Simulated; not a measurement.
H on the 1x1 (110) surface of CoAl (cut with top plane Al + Co), one in a 1x1 cell, energies for each (11.5 Å²). Energies are against ½ H2(g), without zero-point or thermal terms; each row is named by its start.

These are PBE (plane waves to 420 eV, PAW) values and carry that method's errors.

Model: slab of 8 host atoms (Al4Co4) plus the H, 6.2 Å thick at the start under the adsorbate (thin: gaps and levels are the slab's own), 10x8x1 mesh, Fermi-Dirac 0.1 eV, dipole correction, 4 atoms held, the rest relaxed; each run with such symmetry as its start has; no spin (magnetic order not tried), no spin-orbit, no U, no dispersion correction.

A negative adsorption energy means that the adsorbate is more stable on the surface than in its reference. Heights count from the host atoms within 0.3 Å of the top one.

| starting site | E_ads (eV) | height (Å) | nearest host atom (Å) | bonded to | Δ work function (eV) | lateral drift (Å) |
|---|---|---|---|---|---|---|
| top Co | [?] | 1.39 | Co 1.50 | Co | 0.14 | 0.0 |
| top Al | [?] | [?] | Al 1.63 | Al | [?] | 0.0 |
| hollow Al-Co-Co | -0.70 | 0.93 | Co 1.72 | Co | -0.24 | 0.4 |
| hollow Al-Al-Co | -0.46 | 1.18 | Co 1.55 | Co | 0.02 | 0.7 |

Problem. Some entries are withheld; supply them.

Solution. 
- top Co, E_ads (eV): -0.38
- top Al, E_ads (eV): 0.83
- top Al, height (Å): 1.76
- top Al, Δ work function (eV): 1.00
